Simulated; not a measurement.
A periodic model of molten Ga20La8S42: The frame is taken from the liquid, at a set temperature of 1150 K (mean kinetic temperature of the stretch 1118 K), run with the CHGNet potential and a short-range wall. The volume is set by the preparation, not predicted. It is a model cell: composition and starting density were chosen by hand, and all elements were melted together. Levels lie close to the Fermi energy in this frame, and no moments were tried. The stretch lasted under a few ps.

```yaml
crystal:
  lattice:
    - [12.45221, 0.00000, 0.00000]
    - [0.00000, 12.45221, 0.00000]
    - [0.00000, 0.00000, 12.45221]
  atoms:
    - { symbol: Ga, position: [0.48417, 0.16065, 0.71209] }
    - { symbol: Ga, position: [0.39199, 0.64436, 0.89708] }
    - { symbol: Ga, position: [0.36480, 0.87610, 0.55407] }
    - { symbol: Ga, position: [0.80300, 0.04754, 0.28519] }
    - { symbol: Ga, position: [0.29067, 0.13003, 0.12025] }
    - { symbol: Ga, position: [0.05822, 0.82002, 0.47882] }
    - { symbol: Ga, position: [0.44481, 0.40995, 0.56665] }
    - { symbol: Ga, position: [0.90947, 0.09507, 0.97820] }
    - { symbol: Ga, position: [0.58474, 0.07949, 0.46965] }
    - { symbol: Ga, position: [0.01607, 0.29556, 0.78470] }
    - { symbol: Ga, position: [0.27780, 0.89071, 0.73700] }
    - { symbol: Ga, position: [0.17183, 0.08955, 0.88405] }
    - { symbol: Ga, position: [0.74540, 0.07938, 0.81362] }
    - { symbol: Ga, position: [0.05470, 0.10540, 0.19999] }
    - { symbol: Ga, position: [0.99694, 0.51954, 0.10244] }
    - { symbol: Ga, position: [0.84560, 0.28372, 0.30996] }
    - { symbol: Ga, position: [0.47163, 0.64542, 0.55385] }
    - { symbol: Ga, position: [0.08269, 0.66738, 0.27798] }
    - { symbol: Ga, position: [0.46904, 0.51261, 0.04546] }
    - { symbol: Ga, position: [0.75065, 0.45932, 0.47850] }
    - { symbol: La, position: [0.29716, 0.34688, 0.81128] }
    - { symbol: La, position: [0.44748, 0.27107, 0.32634] }
    - { symbol: La, position: [0.94987, 0.58938, 0.77799] }
    - { symbol: La, position: [0.15098, 0.43682, 0.45128] }
    - { symbol: La, position: [0.14721, 0.79254, 0.03210] }
    - { symbol: La, position: [0.66664, 0.31321, 0.03122] }
    - { symbol: La, position: [0.39641, 0.63643, 0.26216] }
    - { symbol: La, position: [0.75012, 0.75364, 0.47178] }
    - { symbol: S, position: [0.52726, 0.81393, 0.59614] }
    - { symbol: S, position: [0.03362, 0.44467, 0.94949] }
    - { symbol: S, position: [0.36800, 0.54409, 0.66413] }
    - { symbol: S, position: [0.06759, 0.65130, 0.49745] }
    - { symbol: S, position: [0.52545, 0.46439, 0.21461] }
    - { symbol: S, position: [0.14313, 0.18931, 0.03055] }
    - { symbol: S, position: [0.69639, 0.09289, 0.99758] }
    - { symbol: S, position: [0.53938, 0.29553, 0.82946] }
    - { symbol: S, position: [0.62643, 0.06337, 0.66414] }
    - { symbol: S, position: [0.91600, 0.81991, 0.58157] }
    - { symbol: S, position: [0.99235, 0.97569, 0.09732] }
    - { symbol: S, position: [0.69632, 0.96159, 0.40480] }
    - { symbol: S, position: [0.84559, 0.28017, 0.84066] }
    - { symbol: S, position: [0.67776, 0.19003, 0.26776] }
    - { symbol: S, position: [0.91835, 0.68310, 0.10428] }
    - { symbol: S, position: [0.17067, 0.53193, 0.19876] }
    - { symbol: S, position: [0.29671, 0.48592, 0.99896] }
    - { symbol: S, position: [0.08568, 0.84232, 0.30922] }
    - { symbol: S, position: [0.23352, 0.72299, 0.83292] }
    - { symbol: S, position: [0.33984, 0.91379, 0.10388] }
    - { symbol: S, position: [0.94761, 0.12825, 0.35927] }
    - { symbol: S, position: [0.57486, 0.58606, 0.81374] }
    - { symbol: S, position: [0.43308, 0.91655, 0.23194] }
    - { symbol: S, position: [0.59613, 0.59833, 0.40630] }
    - { symbol: S, position: [0.41441, 0.05421, 0.44215] }
    - { symbol: S, position: [0.66912, 0.57173, 0.93826] }
    - { symbol: S, position: [0.48819, 0.69964, 0.03171] }
    - { symbol: S, position: [0.91243, 0.38732, 0.45219] }
    - { symbol: S, position: [0.17584, 0.93173, 0.57841] }
    - { symbol: S, position: [0.59907, 0.32158, 0.50294] }
    - { symbol: S, position: [0.33401, 0.71635, 0.44233] }
    - { symbol: S, position: [0.35036, 0.25132, 0.60497] }
    - { symbol: S, position: [0.06456, 0.11847, 0.75581] }
    - { symbol: S, position: [0.80120, 0.56084, 0.61399] }
    - { symbol: S, position: [0.36153, 0.47039, 0.39555] }
    - { symbol: S, position: [0.44764, 0.21656, 0.09745] }
    - { symbol: S, position: [0.09201, 0.43695, 0.68306] }
    - { symbol: S, position: [0.23663, 0.15624, 0.28913] }
    - { symbol: S, position: [0.84599, 0.39387, 0.17158] }
    - { symbol: S, position: [0.84775, 0.80927, 0.73861] }
    - { symbol: S, position: [0.97101, 0.80183, 0.88519] }
    - { symbol: S, position: [0.36273, 0.04635, 0.82888] }
```

The numbers are results of PBE-D3(BJ), scalar-relativistic without spin-orbit coupling (plane waves to 420 eV, PAW), not measurements. Sampling: one k-point at (1/4, 1/4, 1/4); Fermi-Dirac width 0.1 eV; no spin polarisation. One k-point is coarse where levels lie close to the Fermi energy, as here: forces can move by some tenths of an eV/Å on a denser mesh.

Question: What static pressure (without the ions' kinetic part) does the frame have on this sampling and cutoff?

Answer: -1.11 GPa

Question: Give the DFT forces beside those of the CHGNet potential, and the mean absolute difference of the components.

Answer: 
```
atom     Fx     Fy     Fz  Fx CHGNet  Fy CHGNet  Fz CHGNet
----  -----  -----  -----  ---------  ---------  ---------
Ga1   -0.42   0.37   1.03      -0.50       0.83       0.76
Ga2   -0.16  -0.06  -1.56      -0.71      -0.23      -0.99
Ga3   -0.66   0.41  -1.04      -0.43       0.58      -1.40
Ga4   -0.65  -0.64  -0.97      -0.60       0.43      -0.27
Ga5    1.39  -0.62  -0.21       1.07      -0.54       0.07
Ga6    1.92   1.92   1.06       1.95       1.32       0.29
Ga7    0.20  -0.73  -0.12       0.13      -0.81      -0.61
Ga8   -0.92   0.41  -1.21      -0.58       0.21      -0.03
Ga9   -0.03   0.44   0.94      -0.10       0.49       0.50
Ga10  -0.90  -0.10   0.19      -0.31       0.07      -0.04
Ga11   0.51  -0.09   0.29      -0.19       0.08       0.42
Ga12   1.58  -1.46   0.53       1.30      -0.58       0.12
Ga13   0.88   0.50   0.55       0.04       0.84       0.72
Ga14   1.17   0.58   1.08       0.91       0.58       1.00
Ga15  -1.17  -0.03   0.38      -0.73       0.15       0.51
Ga16  -0.04  -0.02   0.36      -0.07       0.15       0.16
Ga17   0.39   1.04  -0.99       0.29       0.36      -0.89
Ga18  -1.25   0.06   0.89      -0.77      -0.13       0.34
Ga19   1.35  -0.35   0.63       0.63      -0.49       0.57
Ga20  -1.48  -0.11   0.45      -1.44      -0.24       0.19
La21   0.67   0.10   0.37       0.43       0.43       0.14
La22  -0.02  -0.79  -1.08       0.18      -0.54      -0.43
La23  -0.40   0.84   0.51       0.03       0.47       0.45
La24  -0.75   0.74   0.44      -0.58       0.16       0.26
La25  -0.99   0.65  -0.13      -0.87       0.21       0.46
La26  -0.18  -0.41  -0.25      -0.18       0.02      -0.06
La27   0.92   1.41  -1.45       0.59       1.00      -1.74
La28  -1.21  -0.59   0.30      -1.35      -0.97       0.29
S29    1.82  -0.56   0.60       1.09      -0.15       0.43
S30    0.50   0.07  -1.32       0.18       0.07      -1.01
S31    0.02  -0.60   0.15       0.01      -0.57       0.44
S32    0.40  -3.67  -0.82       0.35      -2.69      -0.40
S33    0.69  -0.66  -1.44       0.59      -0.72      -1.67
S34    0.17   1.01  -0.13      -0.13       0.67      -0.04
S35    0.32   0.03   0.08       0.93      -0.40      -0.91
S36   -1.15   0.26  -0.41      -0.81      -0.28      -0.22
S37   -0.22  -0.09  -0.59       0.08      -0.14      -0.06
S38   -1.09   0.92   0.86      -0.93       1.21       1.38
S39   -0.02  -1.47   0.29      -0.16      -0.25      -0.38
S40    0.76  -1.08  -0.23       0.73      -0.98      -0.17
S41   -0.45   0.07  -0.15      -0.29      -0.48       0.12
S42    0.47   0.77   0.21       0.65       0.16      -0.02
S43    1.71  -0.53   1.03       1.37      -0.29       0.62
S44   -0.25   0.22   0.65      -0.61       0.03       0.91
S45    0.65   0.14  -1.12       0.86      -0.05      -1.38
S46    0.40   0.76  -1.75       0.32       0.63      -1.75
S47    0.43   0.15   0.00       0.37       0.52      -0.23
S48   -1.34   0.98  -0.88      -0.93       0.58      -0.61
S49    0.84   0.57  -0.24       0.38      -0.14      -0.24
S50   -1.62   0.08  -1.62      -0.94       0.18      -0.64
S51    0.50  -0.75   0.69       0.43      -0.44       0.58
S52    0.12  -0.06   0.88       0.59       0.32       0.98
S53   -0.20  -0.34   0.18      -0.17      -0.72       0.41
S54    0.76  -1.09   1.17       0.66      -0.65       0.86
S55   -0.74   0.38   2.10       0.17       0.54       0.96
S56    0.18  -0.88  -0.87       0.51      -0.43      -0.68
S57   -0.35  -0.08  -0.59       0.73       0.07       0.42
S58    0.29   0.82   0.05       0.53       0.89       0.08
S59   -0.39   1.09   1.34      -0.66       1.45       1.53
S60   -0.11   0.42   0.09      -0.22       0.23       0.48
S61   -0.56   0.93  -1.31      -0.51       0.39      -0.95
S62   -0.67   0.84   0.18      -0.47       0.67       0.10
S63   -0.73  -1.73   1.12      -0.97      -1.62       1.11
S64   -0.11   0.20   0.38       0.00       0.14      -0.05
S65    0.59  -0.94   0.18       0.33      -0.86       0.13
S66   -1.37  -0.04   0.30      -1.29       0.07      -0.09
S67    0.47   0.33  -0.78       0.15       0.22      -0.65
S68    0.60  -0.01   0.91       0.65      -0.36       1.51
S69   -0.13  -0.37  -0.20      -0.87      -0.30      -1.49
S70   -0.92   0.45   0.01      -0.87      -0.35      -0.20
```
(forces in eV/Å)
Mean absolute difference 0.315 eV/Å against an r.m.s. DFT component of 0.83 eV/Å.
